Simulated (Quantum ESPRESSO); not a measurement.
## Variants of one calculation on TaNiGe (Pnma, 12 atoms in the cell)

TaNiGe is modelled in the orthorhombic space group Pnma (No. 62), Pearson symbol oP12. Lattice parameters: a = 6.261 Å, b = 3.752 Å, c = 7.152 Å, α = 90.00°, β = 90.00°, γ = 90.00°. Ta on 4c has 5 Ge at 2.679–2.711 Å and 1 Ge at 3.433 Å and 6 Ni at 2.817–2.990 Å and 4 Ta at 3.154–3.301 Å. Ni on 4c has 4 Ge at 2.326–2.384 Å and 6 Ta at 2.817–2.990 Å. Ge on 4c is coordinated by 4 Ni at 2.326–2.384 Å and 5 Ta at 2.679–2.711 Å and 1 Ta at 3.433 Å. (Neighbours: up to the widest gap in distance over summed covalent radii, below 1.35, at either atom; cation-cation and far metal-metal contacts left out.)

Base run A: LDA (PZ), PSlibrary ultrasoft (LDA) pseudopotentials in Quantum ESPRESSO, self-consistent single point.

Its settings: ecutwfc = 50 Ry; ecutrho = 300 Ry; occupations = smearing; smearing = gauss; degauss = 0.0147 Ry; K_POINTS = automatic 4 6 3 1 1 1; conv_thr = 1e-11 Ry.

The starting cell comes from a database of computed structures (which also holds hypothetical and non-ambient phases and stackings), without a prior relaxation at this level. Spin polarisation is off. In the base run, with a pressure of about -7 GPa the cell is away from its equilibrium volume at this level.

ΔF is the free energy per atom less that of run A. A dash stands where there is no value to compare (another energy zero or no entropy term, no result, no spin, no clean gap, or a mesh too coarse for one). Total energies depend on the potentials, the functional and any Hubbard or dispersion term, so they are compared only between runs that share all of them.

Runs:
- B: ecutwfc: 50 Ry → 100 Ry; ecutrho: 300 Ry → 600 Ry
- C: nbnd: default → 118
- D: conv_thr: 1e-11 Ry → 7.3e-12 Ry
- E: pseudopotentials: {Ta: Ta.pz-spn-rrkjus_psl.1.0.0.UPF, Ni: Ni.pz-n-rrkjus_psl.1.0.0.UPF, Ge: Ge.pz-n-rrkjus_psl.1.0.0.UPF} → {Ta: Ta.pbe-spn-rrkjus_psl.1.0.0.UPF, Ni: Ni.pbe-n-rrkjus_psl.1.0.0.UPF, Ge: Ge.pbe-n-rrkjus_psl.1.0.0.UPF}; input_dft: default → pbesol [PBEsol]
- F: opposed starting moments (0 0 0 0 2 -2 2 -2 0 0 0 0 μB); nspin: default → 2
- G: 1 x 1 x 2 supercell, mesh divided and rounded up; K_POINTS: automatic 4 6 3 1 1 1 → automatic 4 6 2 1 1 1
- H: lattice scaled by 1.015
- I: degauss: 0.0147 Ry → 0.0073499 Ry; K_POINTS: automatic 4 6 3 1 1 1 → automatic 3 4 2 1 1 1
- J: pseudopotentials: {Ta: Ta.pz-spn-rrkjus_psl.1.0.0.UPF, Ni: Ni.pz-n-rrkjus_psl.1.0.0.UPF, Ge: Ge.pz-n-rrkjus_psl.1.0.0.UPF} → {Ta: Ta.pbe-spn-rrkjus_psl.1.0.0.UPF, Ni: Ni.pbe-n-rrkjus_psl.1.0.0.UPF, Ge: Ge.pbe-n-rrkjus_psl.1.0.0.UPF}; input_dft: default → vdw-df-obk8 [optB88-vdW]
- K: conv_thr: 1e-11 Ry → default
- L: mixing_beta: default → 0.05
- M: use_all_frac: default → true

```
run  ΔF (meV/atom)  pressure (GPa)  largest force (eV/Å)  k-points  valence electrons
---  -------------  --------------  --------------------  --------  -----------------
A             0.00           -7.37                 0.089        12                108
B            -12.4           -6.89                 0.089        12                108
C             0.00           -7.37                 0.089        12                108
D             0.00           -7.37                 0.089        12                108
E                –           -1.46                 0.098        12                108
F                –           -7.37                 0.089        12                108
G            -0.77           -7.39                 0.086        24                216
H             44.5          -15.58                 0.102        12                108
I             1.98           -7.49                 0.135         4                108
J                –            5.46                 0.134        12                108
K             0.00           -7.26                 0.089        12                108
L             0.00           -7.37                 0.089        12                108
M             0.01           -7.37                 0.089        12                108
```

Run I against A: The free energy rises by 2.0 meV/atom, the pressure goes from -7.37 to -7.49 GPa and the largest force goes from 0.089 to 0.135 eV/Å.

Run H against A: The free energy goes up by 44.5 meV/atom, the pressure goes from -7.37 to -15.58 GPa and the largest force goes from 0.089 to 0.102 eV/Å.
